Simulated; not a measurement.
The parent structure is Ni in the hcp (Mg type) structure (space group P6_3/mmc, No. 194; ferromagnetic; relaxed with 0.1 eV smearing).

```
CELL_PARAMETERS angstrom
      2.45363     0.00000     0.00000
     -1.22681     2.12490     0.00000
      0.00000     0.00000     4.04359
ATOMIC_POSITIONS crystal
  Ni 0.33333 0.66667 0.25000
  Ni 0.66667 0.33333 0.75000
```

Cartesian axes are those of the cell as printed.

Computed with r2SCAN, spin-orbit coupling left out.

Strains are applied to the cell and any free atomic positions relax; under biaxial strain the out-of-plane vector relaxes too.

One change was made to it. Results:

```tsv
quantity	base	after
pressure (mean of the normal stresses, compression positive)	0.0 GPa	2.2 GPa
magnetic state	ferromagnetic	ferromagnetic
largest site moment	0.79 μB	0.78 μB
```

What was done to the base?
(A) uniaxial strain ε_zz = +2.41 %
(B) isotropic strain +3.33 %
(C) isotropic strain −0.33 %
(D) biaxial strain −0.95 %, plane normal [001], relaxed out of plane
(E) uniaxial strain ε_zz = +5.62 %

C, isotropic strain −0.33 %. For comparison, the pressure in the other runs: uniaxial strain ε_zz = +2.41 % gives -4.6 GPa; isotropic strain +3.33 % gives -16.8 GPa; uniaxial strain ε_zz = +5.62 % gives -9.5 GPa; biaxial strain −0.95 %, plane normal [001], relaxed out of plane gives 2.9 GPa.

The magnetic state is the one reached from the starting moments; the real material's order can differ, and small cells can't hold many antiferromagnetic ones. Whether these cells are dynamically stable was not tested. This is not the structure that Ni has at room temperature and ambient pressure.
